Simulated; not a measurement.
A run: HfSi with a change (isotropic strain +0.20 %); DFT with PBE, PAW potentials and a 420 eV plane-wave cutoff, no spin-orbit coupling, earlier PAW set.

Input:

Input:
```yaml
crystal:
  lattice:
    - [6.9136552799, 0, 0]
    - [0, 3.8000227031, 0]
    - [0, 0, 5.2597440123]
  atoms:
    - { symbol: Hf, position: [0.6755677059, 0.25, 0.373784569] }
    - { symbol: Hf, position: [0.3244322941, 0.75, 0.626215431] }
    - { symbol: Hf, position: [0.8244322941, 0.75, 0.873784569] }
    - { symbol: Hf, position: [0.1755677059, 0.25, 0.126215431] }
    - { symbol: Si, position: [0.5432974253, 0.25, 0.8597494393] }
    - { symbol: Si, position: [0.4567025747, 0.75, 0.1402505607] }
    - { symbol: Si, position: [0.9567025747, 0.75, 0.3597494393] }
    - { symbol: Si, position: [0.0432974253, 0.25, 0.6402505607] }
basis: { ecutwfc: 420, ecutrho_ratio: 4, xc_grid: 2, fft_grid_basis: typed }
kpoints: { mp_grid: { grid: [7, 12, 9] } }
hamiltonian:
  xc: pbe
  dispersion: none
  pseudopotentials: { paw: { folder: ./paw }, kind: paw }
scf: { occupations: { method: fermi_dirac, width: 0.05 }, convergence: { dr2_threshold: 0.0000000008 } }
relax: { f_tol: 0.005, max_steps: 50 }
output: { forces: true, stress: true }
checkpoint: { write: state.ck, write_every: 1000 }
```

Output (explanatory and most iteration lines left out):

```
Relaxation: its limit of steps is 50 (relax.max_steps)
Pseudopotential: Hf, paw, valence charge 26
Pseudopotential: Si, paw, valence charge 4
Crystal: 8 atoms, lattice volume = 138.184 Å³
Basis set: ecut = 420 eV, 2691 PW (Γ), exchange–correlation on 96×54×72 points (8 copies of the dense FFT grid, shifted against one another)
Bands: 72, of which v1, the nominal top of the filled ones, is band 60 counted from 1 (59 counted from 0)
Symmetry: 8 space group operations
Space group: Pnma (ITA 62), of the structure as read, at distance tolerance 5.2e-5 Å
k-points: 140 of 756
Functional: x = pbe(κ = 0.804, μ = 0.2195149727645171), c = pbe(β = 0.06672455060314922)
SCF iter   1: F=—  HF=-65438.999369 eV  |F-HF|=—  |Δ(HF+E_count)|=         —  Δρ=3.36e-2  dr2=1.40e0  ethr=3.10e-3  ⟨swp⟩=6.2  Hψ=36171  notcnv=0  defer=16
SCF iter   2: F=—  HF=-65438.722097 eV  |F-HF|=—  |Δ(HF+E_count)|=   2.77e-1  Δρ=1.98e-2  dr2=4.92e-1  ethr=1.17e-3  ⟨swp⟩=3.0  Hψ=19315  notcnv=0  defer=521
SCF 1 converged in 10 iterations: F = -65438.576665 eV  dr2 = 1.80e-10
relax step   1: F+E_penalty+E_count = -65438.57666480 eV  Δ(F+E_penalty+E_count) = +0.000e0 eV  max|allowed force component| = 3.425e-3 eV/Å  Δτ_max = 0.0000 Å  (10 SCF iters, accepted)
SCF converged after 10 iterations
Free energy (F): -65438.576665 eV
Internal energy: -65438.563775 eV  (E = F + TS)
E sigma→0 (E₀):  -65438.570220 eV
Entropy (-TS):   -0.012890 eV (-1.611 meV/atom)
Fermi energy:    16.229579 eV
--- Forces (eV/Å), atoms counted from 1 ---
  atom   1  Hf     0.00073266    -0.00000000    -0.00105717
  atom   2  Hf    -0.00073266    -0.00000000     0.00105717
  atom   3  Hf    -0.00073266     0.00000000    -0.00105717
  atom   4  Hf     0.00073266    -0.00000000     0.00105717
  atom   5  Si     0.00030511     0.00000000    -0.00342545
  atom   6  Si    -0.00030511     0.00000000     0.00342545
  atom   7  Si    -0.00030511     0.00000000    -0.00342545
  atom   8  Si     0.00030511    -0.00000000     0.00342545
--- Stress (GPa, compression-positive) ---
       -0.868396       0.000000       0.000000
        0.000000      -0.875895       0.000000
        0.000000       0.000000      -0.929289
  P = ⅓ Tr σ = -0.8912 GPa (-8.912 kbar)
--- Relaxed structure (1 steps of the walk, 1 accepted, 0 SCFs on fresh bases) ---
  atoms:
    - { symbol: Hf, position: [0.6755677059, 0.25, 0.373784569] }
    - { symbol: Hf, position: [0.3244322941, 0.75, 0.626215431] }
    - { symbol: Hf, position: [0.8244322941, 0.75, 0.873784569] }
    - { symbol: Hf, position: [0.17556770589999998, 0.25, 0.12621543099999996] }
    - { symbol: Si, position: [0.5432974253, 0.25, 0.8597494392999999] }
    - { symbol: Si, position: [0.4567025747, 0.75, 0.1402505607] }
    - { symbol: Si, position: [0.9567025747, 0.75, 0.3597494393] }
    - { symbol: Si, position: [0.0432974253, 0.25, 0.6402505606999999] }
```

With Hf present, leaving out spin-orbit coupling can change the band edges. Stability against distortions was not tested. All final runs are without spin polarisation. The cell was made from HfSi (space group Pnma, No. 62) by this change: isotropic strain +0.20 %.
